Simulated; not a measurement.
Start from a 24-atom supercell of ZrO2 in the fluorite structure (space group Fm-3m, No. 225) at its relaxed geometry.

```yaml
crystal:
  lattice:
    - [0.00000, 5.11588, 5.11588]
    - [5.11588, 0.00000, 5.11588]
    - [5.11588, 5.11588, 0.00000]
  atoms:
    - { symbol: Zr, position: [0.00000, 0.00000, 0.00000] }
    - { symbol: Zr, position: [0.00000, 0.00000, 0.50000] }
    - { symbol: Zr, position: [0.00000, 0.50000, 0.00000] }
    - { symbol: Zr, position: [0.00000, 0.50000, 0.50000] }
    - { symbol: Zr, position: [0.50000, 0.00000, 0.00000] }
    - { symbol: Zr, position: [0.50000, 0.00000, 0.50000] }
    - { symbol: Zr, position: [0.50000, 0.50000, 0.00000] }
    - { symbol: Zr, position: [0.50000, 0.50000, 0.50000] }
    - { symbol: O, position: [0.12500, 0.12500, 0.12500] }
    - { symbol: O, position: [0.12500, 0.12500, 0.62500] }
    - { symbol: O, position: [0.12500, 0.62500, 0.12500] }
    - { symbol: O, position: [0.12500, 0.62500, 0.62500] }
    - { symbol: O, position: [0.62500, 0.12500, 0.12500] }
    - { symbol: O, position: [0.62500, 0.12500, 0.62500] }
    - { symbol: O, position: [0.62500, 0.62500, 0.12500] }
    - { symbol: O, position: [0.62500, 0.62500, 0.62500] }
    - { symbol: O, position: [0.37500, 0.37500, 0.37500] }
    - { symbol: O, position: [0.37500, 0.37500, 0.87500] }
    - { symbol: O, position: [0.37500, 0.87500, 0.37500] }
    - { symbol: O, position: [0.37500, 0.87500, 0.87500] }
    - { symbol: O, position: [0.87500, 0.37500, 0.37500] }
    - { symbol: O, position: [0.87500, 0.37500, 0.87500] }
    - { symbol: O, position: [0.87500, 0.87500, 0.37500] }
    - { symbol: O, position: [0.87500, 0.87500, 0.87500] }
```

All numbers come from PBE (plane waves to 420 eV, PAW, without spin-orbit coupling), earlier PAW set.

For the base:

The gap of the supercell is 3.32 eV and the pressure is 0.0 GPa.

Modification: a neutral O interstitial in a spin-triplet state (started 1.76 Å from the nearest host atom), atoms relaxed at fixed cell, starting from a slightly rattled geometry.

What does the calculation give for the gap of the supercell after the change?

The gap of the supercell shrinks by 2.66 eV, from 3.32 eV to 0.66 eV.

How does this affect the pressure?

The pressure goes from zero to 10.8 GPa.

What happens to the largest displacement of a host atom from its site in the perfect cell?

The largest displacement of a host atom from its site in the perfect cell amounts to 0.54 Å.

The triplet is the state this run reached, not a proven ground state: a neutral O interstitial in an oxide can also bind to a lattice O as a closed-shell peroxide, which may lie lower and would have another gap. In so small a cell the defect repeats every few ångströms: this is an ordered compound, not a dilute defect. A gap here joins edges of opposite spin (a spin-flip gap). The defect cell is spin-polarised and ends with 2.0 μB. This is not the structure that ZrO2 has at room temperature and ambient pressure. Cubic ZrO2 is unstable at low temperature against shifts of its O atoms towards the tetragonal phase, so the changes can include such a distortion of the host besides the defect's own effect.

The program is an electronic-structure code.
